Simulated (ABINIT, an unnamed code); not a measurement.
An unnamed-code input for a self-consistent single point of Sc (P6_3/mmc, 4 atoms in the cell) (DFT, PBE, plane waves, PAW files):

Unnamed-code input:
```yaml
crystal:
  lattice:
    - [3.221975, 0.000000, 0.000000]
    - [-1.610987, 2.790311, 0.000000]
    - [0.000000, 0.000000, 10.366723]
  atoms:
    - { symbol: Sc, position: [0.000000, 0.000000, 0.000000] }
    - { symbol: Sc, position: [0.000000, 0.000000, 0.500000] }
    - { symbol: Sc, position: [0.333333, 0.666667, 0.250000] }
    - { symbol: Sc, position: [0.666667, 0.333333, 0.750000] }
basis:
  ecutwfc: 30.9 Ry
kpoints:
  mp_grid: { grid: [8, 8, 3] }
hamiltonian:
  xc: pbe
  pseudopotentials: { kind: paw }
scf:
  occupations: { method: fermi_dirac, width: 0.0073 Ry }
output:
  forces: true
  eigenvalues: true
  stress: true
```

### Question
Write the same calculation as an input for ABINIT.

### Answer
This is the input that was run; spellings and numerical settings could be chosen otherwise.

```
# Sc, PseudoDojo nc-sr-05 PBE standard
pp_dirpath "./"
pseudos "Sc.upf"
acell 3*1.0
rprim
         6.0886490208   -0.0000001685    0.0000000000
        -3.0443243644    5.2729248110    0.0000000000
         0.0000000000    0.0000000000   19.5902672799
natom 4
ntypat 1
znucl 21
typat 1 1 1 1
xcart
         0.0000000000    0.0000000000    0.0000000000
         0.0000000000    0.0000000000    5.1833615000
         0.0000000515    1.8602077335    2.5916807500
         1.6109871792    0.9301038221    7.7750422500
      Angstrom
ecut 39
occopt 3
tsmear 0.1 eV
nband 29
kptopt 1
ngkpt 8 8 3
nshiftk 1
shiftk 0 0 0
nstep 100
tolvrs 1.0e-11
prtwf 0
prtden 0
prtvol 1
enunit 1
```

Basis, cutoffs, solver keys and any potentials are the target program's own. This input uses DFT, PBE, plane waves, norm-conserving pseudopotentials (PseudoDojo nc-sr-05 PBE standard). The width in Ry is rounded to four decimals. Both were run: pressure 3.36 GPa in the unnamed code and 3.37 in ABINIT. The unnamed code's pressure is the one without its finite-basis correction.

On the unnamed code: the starting cell was generated: these elements placed on a structure prototype, without a prior relaxation; it need not be a known phase or ordering of this composition. Its lattice was rescaled by a random factor within 2.5 % of one. With a pressure of about 3 GPa the cell is away from its equilibrium volume at this level.

On ABINIT: the starting cell was generated: these elements placed on a structure prototype, without a prior relaxation; it need not be a known phase or ordering of this composition. Its lattice was rescaled by a random factor within 2.5 % of one. With a pressure of about 3 GPa the cell is away from its equilibrium volume at this level.
